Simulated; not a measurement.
zinc blende AlAs, (110) cell, strained to GaP (held in plane at the lattice of GaP): strain -3.87 and -3.90 % in plane, +2.69 % along the normal after relaxing.

```
CELL_PARAMETERS angstrom
      3.89389     0.00000     0.00000
      0.00000     5.50491     0.00000
      0.00000     0.00000     4.15962
ATOMIC_POSITIONS crystal
  Al 0.00000 0.99436 0.00000
  As 0.50000 0.25564 0.00000
  Al 0.50000 0.49436 0.50000
  As 0.00000 0.75564 0.50000
```

Values marked by level come from PBE (plane waves to 420 eV, PAW); PBE with spin-orbit coupling (plane waves to 420 eV, PAW); HSE06 (plane waves to 420 eV, PAW). Geometries and values that name no level are of the first. Values not marked SOC have no spin–orbit coupling; PBE gaps are too small against experiment. Its k-point mesh 8×6×8, Fermi–Dirac width 0.01 eV. HSE06 ran on meshes of its own (5×4×5); its edges and gaps are taken over the mesh and over extra points off it, mostly where PBE has its edges.

All levels ran on one geometry.

```csv
level,mesh,gap (eV),valence edge over the mean potential (eV),conduction edge (eV)
PBE,8×6×8,0.84,1.61,2.44
HSE06,5×4×5,1.45,1.17,2.62
PBE+SOC,8×6×8,0.79,1.66,2.44
```
